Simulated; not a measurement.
## By hand: formation energy of KC4 (Cmme) from the elements

Consider the formation energy of KC4 (Cmme) from the elements. Reaction: 4 C (graphite) + K (bcc) → KC4 (Cmme). Negative: the products are lower in energy. The value is per atom of the solid.

KC4 (Cmme), 10 atoms in the primitive cell, which is half the conventional one; this is a structure built by hand that this text hasn't matched to a measured one. Conventional cell: a = 4.957 Å, b = 8.576 Å, c = 9.119 Å, α = β = γ = 90.00°.

Method: PAW, neutral cells at 0 K with nuclei at rest, on structures from PBE+D3(BJ). The program runs with its default PAW set. Other levels take these structures. The lattices are those relaxed with PBE+D3(BJ), so at other levels the solids can be strained, which adds to the spread. Neither column holds a dispersion term: D3(BJ) is taken off the PBE energies, and PBEsol was run without one. Dispersion is most of what holds graphite's layers together, so formation energies as small as these could shift markedly, or even change sign, with it included.

Total energies of the cells in eV, at zero smearing width. They compare only within one column; the weights balance every element.

```tsv
cell	atoms	weight	PBE	PBEsol
KC4 (Cmme)	10	+1	-5083.35059	-5005.98194
C (graphite)	4	−2	-1003.71719	-986.75221
K (bcc)	1	−2	-1537.78074	-1516.02774
```

PBE: (-5083.35059) − 2 × (-1003.71719) − 2 × (-1537.78074) = -0.355 eV; dividing by 10 atoms gives -0.04 eV/atom.

PBEsol: (-5005.98194) − 2 × (-986.75221) − 2 × (-1516.02774) = -0.422 eV; dividing by 10 atoms gives -0.04 eV/atom.

What follows from the PBE value: A formula unit of KC4 has 5 atoms, so without dispersion it forms with -0.0355 × 5 = -0.177 eV, or -17.1 kJ/mol at 96.485 kJ/mol per eV.
